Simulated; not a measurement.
The density of states at the Fermi level in a series of structures.

Cell A: NbN (rock salt, Fm-3m), 2 atoms in the cell; spin state with PBE: run without spin, k-point mesh 14×14×14 on the run's own vectors.
Space group Fm-3m (No. 225); a = b = c = 4.421 Å, α = β = γ = 90.00°

| atom | site | symmetry | x | y | z |
|---|---|---|---|---|---|
| Nb | 4b | m-3m | 0.5000 | 0.5000 | 0.5000 |
| N | 4a | m-3m | 0.0000 | 0.0000 | 0.0000 |
(The calculation used a cell of 2 atoms; values per cell refer to that cell.)

Cell B: NbC (rock salt, Fm-3m), 2 atoms in the cell; spin state with PBE: run without spin, k-point mesh 14×14×14 on the run's own vectors.
```
CELL_PARAMETERS angstrom
      0.00000     2.24258     2.24258
      2.24258     0.00000     2.24258
      2.24258     2.24258     0.00000
ATOMIC_POSITIONS crystal
  Nb 0.00000 0.00000 0.00000
  C  0.50000 0.50000 0.50000
```

Computed with an electronic-structure code (plane waves, PAW), its PAW set soft_1, cutoff 500 eV. The structures are at rest with PBE; other levels are single points on them. Neutral cells; Fermi-Dirac smearing of at most 0.05 eV in the solids, energies taken to zero width. The lattices are those relaxed with PBE, so at other levels the solids can be strained. The d electrons get no Hubbard U. The runs are scalar-relativistic, without spin-orbit coupling. A dispersion term ran beside these levels; it doesn't touch the electrons. Both spins, broadened by a Gaussian of 0.2 eV on the run's mesh.

Question: What does r2SCAN give for the density of states at the Fermi level of each cell (states/eV per atom)?

Answer: 
```csv
system,r2SCAN
A,0.50
B,0.36
```

With r2SCAN the value of A exceeds that of B by 0.14 states/eV per atom.

The program is a quantum-chemistry and plane-wave code.
